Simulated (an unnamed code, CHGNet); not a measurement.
For AgSbTe2 (R-3m, No. 166; start mp-12360), the machine-learned potential CHGNet 0.3.0 (trained on PBE and PBE+U data) gives:

```
Item                    Value
-------------------  --------
lattice parameter a   4.300 Å
c axis length        21.474 Å
```

Question: What does PBEsol (PAW; the unnamed code) give for the same quantities?

Answer: 
- lattice constant a: 4.278 Å (drops by 0.5 %)
- lattice parameter c: 20.392 Å (falls by 5.0 %)

Changes are worked out from the printed values.

Unless a cell is named, each level is at its own relaxed cell (CHGNet 0.3.0 28.65, PBEsol 26.94 Å³/atom).

Caveats: the relaxation could not lower the start's symmetry, so the cell can be a saddle point above a distorted one (CHGNet 0.3.0, PBEsol). The unnamed code's density-functional and Hartree–Fock values are scalar-relativistic unless marked +SOC, with PAW data made under PBE.

A start named mp-… is a Materials Project structure, which can be a computed phase never made.
